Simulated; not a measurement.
zinc blende GaAs, (110) cell, strained to GaAs +1.0% (held in plane at the lattice of GaAs strained by +1 %) (the substrate's cell is 0.1 % off cubic on its mesh, so the two in-plane strains differ): strain +1.03 and +0.93 % in plane, -0.43 % along the normal after relaxing.

```
CELL_PARAMETERS angstrom
      4.10481     0.00000     0.00000
      0.00000     5.79918     0.00000
      0.00000     0.00000     4.04525
ATOMIC_POSITIONS crystal
  Ga 0.00000 0.00090 0.00000
  As 0.50000 0.24910 0.00000
  Ga 0.50000 0.50090 0.50000
  As 0.00000 0.74910 0.50000
```

Methods: PBE (plane waves to 420 eV, PAW); PBE with spin-orbit coupling (plane waves to 420 eV, PAW); HSE06 (plane waves to 420 eV, PAW); HSE06 with spin-orbit coupling (plane waves to 420 eV, PAW). Geometries and values that name no level are of the first. Values not marked SOC have no spin–orbit coupling; PBE gaps are too small against experiment. Its k-point mesh 8×6×8, Fermi–Dirac width 0.01 eV. HSE06 ran on meshes of its own (5×4×5, 4×3×4); its edges and gaps are taken over the mesh and over extra points off it, mostly where PBE has its edges.

All levels ran on one geometry.

```
level       mesh    gap (eV)  valence edge over the mean potential (eV)  conduction edge (eV)
---------  -----  ----------  -----------------------------------------  --------------------
PBE        8×6×8  under 0.05                                          –                     –
HSE06      5×4×5        0.82                                       1.15                  1.96
PBE+SOC    8×6×8  under 0.05                                          –                     –
HSE06+SOC  4×3×4        0.74                                       1.24                  1.98
```
